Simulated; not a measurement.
A bare Nb wire along [100], 5 atoms a period, stretched and compressed along its axis from its relaxed period of 3.138 Å, atoms relaxed at each length.

The numbers are results of PBE (plane waves to 420 eV, PAW), not measurements. Mesh 1×1×20. No spin polarisation, so a magnetic state wasn't tested. One-dimensional cell, images about 11 Å apart. An idealised model, cut from the bulk lattice. Only distortions within the start's symmetry and period were free. Values not marked SOC lack spin–orbit coupling. Buckling under compression is shut out by symmetry and the short period. Energies are free energies at a Fermi–Dirac width of 0.05 eV, from the unstrained cell.

```json
[
 {"strain (%)": "-3.0", "energy (meV a period)": "+42", "axial force (nN)": "-1.56"},
 {"strain (%)": "-1.5", "energy (meV a period)": "+9", "axial force (nN)": "-0.69"},
 {"strain (%)": "0.0", "energy (meV a period)": "0", "axial force (nN)": "0.00"},
 {"strain (%)": "+1.5", "energy (meV a period)": "+7", "axial force (nN)": "+0.46"},
 {"strain (%)": "+3.0", "energy (meV a period)": "___", "axial force (nN)": "___"},
 {"strain (%)": "+6.0", "energy (meV a period)": "___", "axial force (nN)": "___"}
]
```

Fill in the missing entries.


- +6.0, energy (meV a period): +98
- +6.0, axial force (nN): +1.30
- +3.0, energy (meV a period): +28
- +3.0, axial force (nN): +0.91
